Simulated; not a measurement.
Start from a 12-atom supercell of CoSi2 (space group Fm-3m, No. 225; a = 5.3121 Å; non-magnetic) at its relaxed geometry.

Calculations: PBEsol/PAW, no spin-orbit coupling.

For the base:

* **Pressure**: 0.1 GPa

It is then changed as follows: a neutral H interstitial (started 2.30 Å from the nearest host atom), atoms relaxed at fixed cell, starting from a slightly rattled geometry.

Question: Predict the new pressure.

Answer: The pressure increases by 3.1 GPa (0.1 GPa → 3.2 GPa).

Question: Predict the new final site of the added atom.

Answer: The final site of the added atom comes out as 1 Co at 1.47 Å.

Question: Predict the new largest displacement of a host atom from its site in the perfect cell.

Answer: The largest displacement of a host atom from its site in the perfect cell is 0.09 Å.

In so small a cell the defect repeats every few ångströms: this is an ordered compound, not a dilute defect. Seeded moments were not kept for H interstitial (started 2.30 Å from the nearest host atom) and the base. Spin-polarised in the final run: H interstitial (started 2.30 Å from the nearest host atom); the other runs are not. The defect cell is spin-polarised and ends with 0.0 μB.
